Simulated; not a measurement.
Consider CaS in the rock salt structure (space group Fm-3m, No. 225).

```
CaS
1.0
    0.00000     2.85601     2.85601
    2.85601     0.00000     2.85601
    2.85601     2.85601     0.00000
Ca S
1 1
Direct
  0.00000   0.00000   0.00000
  0.50000   0.50000   0.50000
```

Cartesian axes are those of the cell as printed.

Computed with DFT with PBE, PAW potentials and a 420 eV plane-wave cutoff, without spin-orbit coupling.

Strains are applied to the cell and any free atomic positions relax.

One change was made to it. Results:

| quantity | base | after |
|---|---|---|
| electron mass | 1.4 mₑ along k, 0.31 mₑ across (at X) | 1.4 mₑ along k, 0.31 mₑ across (at X) |
| shortest interatomic distance | 2.856 Å | 2.827 Å |
| band gap | 2.38 eV | 2.35 eV |
| pressure (mean of the normal stresses, compression positive) | -0.01 GPa | 0.59 GPa |

Which change produced these results?
(A) uniaxial strain ε_zz = −2.00 %
(B) uniaxial strain ε_zz = +2.50 %
(C) uniaxial strain ε_zz = −1.00 %
(D) uniaxial strain ε_zz = +1.50 %
(E) uniaxial strain ε_zz = −2.50 %

C, uniaxial strain ε_zz = −1.00 %. For comparison, the pressure in the other runs: uniaxial strain ε_zz = −2.00 % gives 1.25 GPa; uniaxial strain ε_zz = −2.50 % gives 1.61 GPa; uniaxial strain ε_zz = +1.50 % gives -0.80 GPa; uniaxial strain ε_zz = +2.50 % gives -1.27 GPa.

Effective masses come from finite differences of ±0.01 Å⁻¹. Along k means along the line from Γ to the band edge. No phonon test of stability was made.
